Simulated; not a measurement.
```
Mg
1.0
    3.19521     0.00000     0.00000
   -1.59760     2.76713     0.00000
    0.00000     0.00000    31.19404
Mg
12
Direct
  0.00000   0.00000   0.00000
  0.33333   0.66667   0.08355
  0.00000   0.00000   0.16675
  0.33333   0.66667   0.25000
  0.00000   0.00000   0.33325
  0.33333   0.66667   0.41645
  0.00000   0.00000   0.50000
  0.66667   0.33333   0.58355
  0.00000   0.00000   0.66675
  0.66667   0.33333   0.75000
  0.00000   0.00000   0.83325
  0.66667   0.33333   0.91645
```

These are PBE (plane waves to 420 eV, PAW) values and carry that method's errors. No spin–orbit coupling. Its k-point mesh 27×27×4, Fermi–Dirac width 0.1 eV.

### Question
This stack holds a planar fault. Which, and at what energy?

### Answer
2 × I1 fault in 2H of Mg, layers chhhhhchhhhh; about 15 mJ/m² each.
